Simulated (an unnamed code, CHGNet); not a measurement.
ZrAl3 (I4/mmm, No. 139): properties by level of theory

| level (code) | lattice constant a (Å) | lattice parameter c (Å) |
|---|---|---|
| CHGNet 0.3.0 (CHGNet) | 4.019 | 17.281 |
| PBEsol (unnamed code) | … | 17.174 |
| PBE-D4 (unnamed code) | … | … |
| PBE0 (unnamed code) | 3.995 | 17.249 |

### Question
What belongs in the gaps?

### Answer

- PBEsol (unnamed code), lattice constant a (Å): 3.986
- PBE-D4 (unnamed code), lattice constant a (Å): 3.982
- PBE-D4 (unnamed code), lattice parameter c (Å): 17.153

The unnamed code's density-functional and Hartree–Fock values are scalar-relativistic unless marked +SOC, with PAW data made under PBE.

Computed values are for the static lattice.
